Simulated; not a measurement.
The starting structures come from a database of crystals and need not be the phases stable at ambient conditions.

 Where the default PAW files enter, the runs use the earlier of the program's two default sets.

```yaml
crystal:
  lattice:
    - [4.50617, 0.00000, 0.00000]
    - [0.00000, 4.50617, 0.00000]
    - [0.00000, 0.00000, 6.34882]
  atoms:
    - { symbol: Al, position: [0.00000, 0.00000, 0.00000] }
    - { symbol: In, position: [0.50000, 0.50000, 0.50000] }
    - { symbol: Sb, position: [0.00000, 0.50000, 0.23337] }
    - { symbol: Sb, position: [0.50000, 0.00000, 0.76663] }
```

Space group of this cell: P-4m2. The cell is taken as given.

All values below come from r2SCAN (plane waves, PAW).

The current runs along the normal of the first two printed vectors; no spin-orbit coupling. Scaled by the factor s: both lengths across the current (ions clamped). Meshes 8×8×6 and 8×8 across the current in all rows.

```csv
s,mean pressure (GPa),slowest mid-gap decay constant κ (1/Å)
0.98,2.1,0.093
1.00,-0.1,0.071
1.02,-1.9,?
```

**Question.** Take the slope of the slowest mid-gap decay constant κ against ln s from the two given rows, extrapolate to s = 1.02, and say what the run there gives.

**Answer.** Slope = (0.093 − 0.071) / ln 0.98 = -1.09 1/Å. The line gives 0.071 + (-1.09) × ln 1.02 = 0.049 1/Å. The run gives 0.050 1/Å, which agrees with the line within the rounding of the table.
